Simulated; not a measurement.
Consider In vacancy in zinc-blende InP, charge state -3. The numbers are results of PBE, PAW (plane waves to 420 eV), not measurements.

Settings: 64 host sites, the relaxed PBE lattice, one k-point at (0.250, 0.250, 0.250), smearing 0.05 eV, spin-restricted, no image-charge correction. No zero-point or tunnelling terms. PBE gaps are too small, and in this host the defect's levels may merge with the bands. The charge state is imposed; whether it is stable for some Fermi level was not computed. Forms of the defect that were not tried may lie lower.

Barriers: single points on a 2×2×2 k-point mesh shifted by half a step at the bands' geometries.

The step: a nearby In atom hops onto the vacant site; the atom moves 4.01 Å along (0.00, 0.48, -0.48) of the unit cell; the moving atom starts with neighbours P at 2.54, 2 P at 2.61, P at 2.62 Å and ends with P at 2.54, 2 P at 2.61, P at 2.62 Å.

**Question.** What migration barrier of this step does PBE, PAW give?

**Answer.** 1.61 eV, the same both ways. At the saddle the moving atom has neighbours P at 2.49, P at 2.76, P at 2.80, P at 3.03, P at 3.06 Å. The program found a first-order saddle point.
